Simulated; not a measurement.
Input:

```
InSb
1.0
    0.07955     3.31761     3.31761
    3.31761     0.07955     3.31761
    3.31761     3.31761     0.07955
In Sb
1 1
Direct
  0.00186   0.00186   0.00186
  0.24814   0.24814   0.24814
```

Calculation: PBEsol, rigid bands (plane waves, PAW, scalar-relativistic). Condition of this run: uniaxial stress along [111] of -2 GPa (compression positive) (the target of the relaxation). Cell: cell and atoms relaxed with PBEsol, then loaded as said.

Task: Is this a good metal at this level?

Result: No. No gap is resolved, and few carriers conduct, as in a semimetal or a zero-gap semiconductor. N(E_F) = 0.0069 states/eV a cell at 300 K and the Drude plasma energy along each Cartesian axis is 0.21 eV, against 9 to 13 eV for Cu, Ag and Al at such levels.

Spin-orbit coupling is left out; it can open or close a small gap. PBEsol also underestimates gaps: unstrained InSb is in fact a narrow-gap semiconductor.
